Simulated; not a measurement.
Consider this model of liquid or glassy (it is in mid-quench) Mg₁₄Te₄₂. The frame is taken from the quench, at a set temperature of 906 K (mean kinetic temperature of the ramp that ends there 1029 K), run with the CHGNet potential and a short-range wall. The volume is set by the preparation, not predicted. It is a model cell: composition and starting density were chosen by hand, and all elements were melted together. Levels lie close to the Fermi energy in this frame, and no moments were tried. The stretch lasted under a few ps.

```
CELL_PARAMETERS angstrom
     12.13057     0.00000     0.00000
      0.00000    12.13057     0.00000
      0.00000     0.00000    12.13057
ATOMIC_POSITIONS crystal
  Mg 0.41559 0.05247 0.74403
  Mg 0.53679 0.92458 0.42462
  Mg 0.10371 0.39258 0.24380
  Mg 0.59773 0.84479 0.92904
  Mg 0.33533 0.52191 0.83484
  Mg 0.71712 0.61224 0.70822
  Mg 0.01361 0.21932 0.67300
  Mg 0.68199 0.32994 0.49145
  Mg 0.69327 0.52982 0.26998
  Mg 0.29933 0.27833 0.35173
  Mg 0.74397 0.20247 0.07770
  Mg 0.87423 0.74464 0.50543
  Mg 0.17752 0.75396 0.47671
  Mg 0.07095 0.95228 0.21182
  Te 0.50260 0.67502 0.07478
  Te 0.55304 0.93537 0.19033
  Te 0.01817 0.76026 0.32013
  Te 0.28974 0.96368 0.07383
  Te 0.59756 0.46649 0.83807
  Te 0.91694 0.00912 0.53095
  Te 0.26884 0.65003 0.08514
  Te 0.84035 0.54192 0.02996
  Te 0.03670 0.13259 0.37792
  Te 0.18198 0.32896 0.54738
  Te 0.45889 0.15000 0.46809
  Te 0.18418 0.19471 0.12443
  Te 0.44375 0.40313 0.01552
  Te 0.92237 0.00734 0.77824
  Te 0.35287 0.80004 0.86140
  Te 0.29956 0.50144 0.30726
  Te 0.86149 0.34459 0.29523
  Te 0.34625 0.27635 0.79421
  Te 0.65216 0.25343 0.74307
  Te 0.70490 0.74828 0.33954
  Te 0.52414 0.81009 0.70119
  Te 0.26268 0.96387 0.55093
  Te 0.67054 0.10177 0.55067
  Te 0.84128 0.35308 0.65875
  Te 0.96997 0.62845 0.71693
  Te 0.96557 0.54108 0.40708
  Te 0.19491 0.07515 0.76768
  Te 0.43460 0.71628 0.38733
  Te 0.84464 0.94945 0.10291
  Te 0.42578 0.15422 0.12353
  Te 0.08807 0.53762 0.05645
  Te 0.81424 0.75277 0.97048
  Te 0.08152 0.39439 0.82263
  Te 0.18038 0.70960 0.70093
  Te 0.72432 0.09870 0.27837
  Te 0.76342 0.83916 0.70614
  Te 0.30195 0.91177 0.32026
  Te 0.55913 0.51278 0.48322
  Te 0.95680 0.14889 0.07260
  Te 0.52993 0.32392 0.26777
  Te 0.61568 0.06797 0.90549
  Te 0.36444 0.46060 0.59176
```

The numbers are results of PBE-D3(BJ), scalar-relativistic without spin-orbit coupling, PAW (unnamed code default set, large-core Te) (plane waves to 420 eV), not measurements. Sampling: one k-point at (1/4, 1/4, 1/4); Fermi-Dirac width 0.1 eV; no spin polarisation. One k-point is coarse where levels lie close to the Fermi energy, as here: forces can move by some tenths of an eV/Å on a denser mesh.

**Question.** What static pressure (without the ions' kinetic part) does the frame have on this sampling and cutoff?

**Answer.** 0.61 GPa

**Question.** Give the forces on the atoms.

**Answer.** 
```csv
atom,Fx,Fy,Fz
Mg1,0.99,-0.37,-0.15
Mg2,0.09,0.06,0.19
Mg3,-0.48,0.30,0.01
Mg4,-0.19,-0.44,0.31
Mg5,-0.35,0.27,-0.09
Mg6,-0.06,-0.28,-0.30
Mg7,0.64,-0.85,0.28
Mg8,0.51,-0.53,-0.48
Mg9,0.20,-0.19,-0.46
Mg10,0.11,-0.49,-0.15
Mg11,-0.94,0.20,-0.25
Mg12,-0.20,0.18,0.10
Mg13,0.63,-0.18,-0.14
Mg14,0.14,0.67,-0.11
Te15,1.05,-0.20,0.38
Te16,0.51,0.21,-0.53
Te17,0.08,-0.15,-0.02
Te18,-0.35,-1.12,-0.67
Te19,0.14,0.65,0.25
Te20,-0.15,-0.18,0.13
Te21,1.11,1.42,0.25
Te22,-0.45,-0.98,0.90
Te23,0.46,-0.23,-0.19
Te24,-0.97,-0.33,-0.55
Te25,-1.01,-0.05,0.37
Te26,-0.03,1.25,0.60
Te27,-0.13,0.00,0.01
Te28,0.83,0.52,0.47
Te29,-0.35,-0.21,0.41
Te30,-0.52,0.30,-0.09
Te31,-0.50,0.16,0.26
Te32,-0.06,-0.34,0.25
Te33,-0.42,0.23,0.05
Te34,0.22,0.18,0.29
Te35,-0.17,0.13,-0.48
Te36,0.07,0.31,0.33
Te37,0.93,-0.90,-0.06
Te38,-0.25,1.23,-0.42
Te39,-0.56,-0.39,-0.08
Te40,-0.11,-0.94,-0.28
Te41,-0.84,0.21,0.29
Te42,-0.62,0.57,0.15
Te43,-0.12,-0.60,0.77
Te44,0.36,-0.10,0.17
Te45,-2.13,-1.24,-0.61
Te46,0.14,0.44,-0.35
Te47,0.42,0.63,0.19
Te48,0.19,-0.08,0.24
Te49,0.00,-0.14,-0.25
Te50,0.16,0.10,-0.69
Te51,-0.33,-0.35,-0.12
Te52,1.55,1.05,0.05
Te53,0.64,0.62,-1.12
Te54,0.70,0.00,-0.09
Te55,-0.29,-0.05,0.46
Te56,-0.28,0.06,0.55
```
(forces in eV/Å)
